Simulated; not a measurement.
A (12,0) silicon nanotube, off equilibrium:

```yaml
crystal:
  lattice:
    - [26.50000, 0.00000, 0.00000]
    - [0.00000, 26.50000, 0.00000]
    - [0.00000, 0.00000, 6.70304]
  atoms:
    - { symbol: Si, position: [0.77061, 0.50000, 0.66667] }
    - { symbol: Si, position: [0.77743, 0.57434, 0.83333] }
    - { symbol: Si, position: [0.78721, 0.50000, 0.33333] }
    - { symbol: Si, position: [0.73435, 0.63530, 0.66667] }
    - { symbol: Si, position: [0.70309, 0.70309, 0.83333] }
    - { symbol: Si, position: [0.76139, 0.57004, 0.16667] }
    - { symbol: Si, position: [0.74873, 0.64361, 0.33333] }
    - { symbol: Si, position: [0.63530, 0.73435, 0.66667] }
    - { symbol: Si, position: [0.57434, 0.77743, 0.83333] }
    - { symbol: Si, position: [0.69135, 0.69135, 0.16667] }
    - { symbol: Si, position: [0.64361, 0.74873, 0.33333] }
    - { symbol: Si, position: [0.50000, 0.77061, 0.66667] }
    - { symbol: Si, position: [0.42566, 0.77743, 0.83333] }
    - { symbol: Si, position: [0.57004, 0.76139, 0.16667] }
    - { symbol: Si, position: [0.50000, 0.78721, 0.33333] }
    - { symbol: Si, position: [0.36470, 0.73435, 0.66667] }
    - { symbol: Si, position: [0.29691, 0.70309, 0.83333] }
    - { symbol: Si, position: [0.42996, 0.76139, 0.16667] }
    - { symbol: Si, position: [0.35639, 0.74873, 0.33333] }
    - { symbol: Si, position: [0.26565, 0.63530, 0.66667] }
    - { symbol: Si, position: [0.22257, 0.57434, 0.83333] }
    - { symbol: Si, position: [0.30865, 0.69135, 0.16667] }
    - { symbol: Si, position: [0.25127, 0.64361, 0.33333] }
    - { symbol: Si, position: [0.22939, 0.50000, 0.66667] }
    - { symbol: Si, position: [0.22257, 0.42566, 0.83333] }
    - { symbol: Si, position: [0.23861, 0.57004, 0.16667] }
    - { symbol: Si, position: [0.21279, 0.50000, 0.33333] }
    - { symbol: Si, position: [0.26565, 0.36470, 0.66667] }
    - { symbol: Si, position: [0.29691, 0.29691, 0.83333] }
    - { symbol: Si, position: [0.23861, 0.42996, 0.16667] }
    - { symbol: Si, position: [0.25127, 0.35639, 0.33333] }
    - { symbol: Si, position: [0.36470, 0.26565, 0.66667] }
    - { symbol: Si, position: [0.42566, 0.22257, 0.83333] }
    - { symbol: Si, position: [0.30865, 0.30865, 0.16667] }
    - { symbol: Si, position: [0.35639, 0.25127, 0.33333] }
    - { symbol: Si, position: [0.50000, 0.22939, 0.66667] }
    - { symbol: Si, position: [0.57434, 0.22257, 0.83333] }
    - { symbol: Si, position: [0.42996, 0.23861, 0.16667] }
    - { symbol: Si, position: [0.50000, 0.21279, 0.33333] }
    - { symbol: Si, position: [0.63530, 0.26565, 0.66667] }
    - { symbol: Si, position: [0.70309, 0.29691, 0.83333] }
    - { symbol: Si, position: [0.57004, 0.23861, 0.16667] }
    - { symbol: Si, position: [0.64361, 0.25127, 0.33333] }
    - { symbol: Si, position: [0.73435, 0.36470, 0.66667] }
    - { symbol: Si, position: [0.77743, 0.42566, 0.83333] }
    - { symbol: Si, position: [0.69135, 0.30865, 0.16667] }
    - { symbol: Si, position: [0.74873, 0.35639, 0.33333] }
    - { symbol: Si, position: [0.76139, 0.42996, 0.16667] }
```

Calculation: PBE (plane waves to 420 eV, PAW). Mesh 1×1×12. No spin polarisation. Isolated but for its images some 11 Å away. A hypothetical model, rolled from the flat sheet. Fermi–Dirac width 0.05 eV.

What forces act on the atoms (eV/Å, in the order given)?


```csv
atom,Fx,Fy,Fz
Si1,-0.100,0.000,-0.034
Si2,0.129,0.034,0.034
Si3,0.133,0.000,0.034
Si4,-0.087,-0.050,-0.034
Si5,0.094,0.094,0.034
Si6,-0.097,-0.026,-0.034
Si7,0.115,0.067,0.034
Si8,-0.050,-0.087,-0.034
Si9,0.034,0.129,0.034
Si10,-0.071,-0.071,-0.034
Si11,0.067,0.115,0.034
Si12,0.000,-0.100,-0.034
Si13,-0.034,0.129,0.034
Si14,-0.026,-0.097,-0.034
Si15,0.000,0.133,0.034
Si16,0.050,-0.087,-0.034
Si17,-0.094,0.094,0.034
Si18,0.026,-0.097,-0.034
Si19,-0.067,0.115,0.034
Si20,0.087,-0.050,-0.034
Si21,-0.129,0.034,0.034
Si22,0.071,-0.071,-0.034
Si23,-0.115,0.067,0.034
Si24,0.100,0.000,-0.034
Si25,-0.129,-0.034,0.034
Si26,0.097,-0.026,-0.034
Si27,-0.133,0.000,0.034
Si28,0.087,0.050,-0.034
Si29,-0.094,-0.094,0.034
Si30,0.097,0.026,-0.034
Si31,-0.115,-0.067,0.034
Si32,0.050,0.087,-0.034
Si33,-0.034,-0.129,0.034
Si34,0.071,0.071,-0.034
Si35,-0.067,-0.115,0.034
Si36,0.000,0.100,-0.034
Si37,0.034,-0.129,0.034
Si38,0.026,0.097,-0.034
Si39,0.000,-0.133,0.034
Si40,-0.050,0.087,-0.034
Si41,0.094,-0.094,0.034
Si42,-0.026,0.097,-0.034
Si43,0.067,-0.115,0.034
Si44,-0.087,0.050,-0.034
Si45,0.129,-0.034,0.034
Si46,-0.071,0.071,-0.034
Si47,0.115,-0.067,0.034
Si48,-0.097,0.026,-0.034
```
